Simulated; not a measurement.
Functionals compared on CH3 on the 1x1 (110) surface of bcc Mo, one in a 2x2 cell, started at the site 'hollow Mo-Mo-Mo', in the program (plane waves, PAW). The structure was relaxed with PBE; the other rows are single points on it, each with its references at the same level. Cutoff 420 eV (500 eV for r2SCAN).

Model: 20-atom slab, 6.5 Å thick at the start under the adsorbate (thin: gaps and levels are the slab's own), 6x6x1 mesh, Fermi-Dirac 0.1 eV, dipole correction, 8 atoms held, the rest relaxed; no symmetry held; no spin, no spin-orbit, no U, no dispersion correction. At the end it is bonded to 3 Mo. In PBE it is, or lies within 0.03 eV of, the lowest of the starts that converged. These notes are the PBE run's. Adsorption energies are against CH4(g) − ½ H2(g). A negative adsorption energy means that the adsorbate is more stable on the surface than in its reference.

```json
[
 {"functional": "PBE", "adsorption energy (eV)": "0.03", "work function of the top face (eV)": "3.68", "change of the work function (eV)": "-0.91", "rough cost of the single point": "–"},
 {"functional": "RPBE", "adsorption energy (eV)": "0.31", "work function of the top face (eV)": "3.57", "change of the work function (eV)": "-0.87", "rough cost of the single point": "about 3 core-minutes (a rough figure)"},
 {"functional": "r2SCAN", "adsorption energy (eV)": "-0.12", "work function of the top face (eV)": "3.68", "change of the work function (eV)": "-0.96", "rough cost of the single point": "about 6 core-minutes (a rough figure)"}
]
```

The program is a quantum-chemistry and plane-wave code.
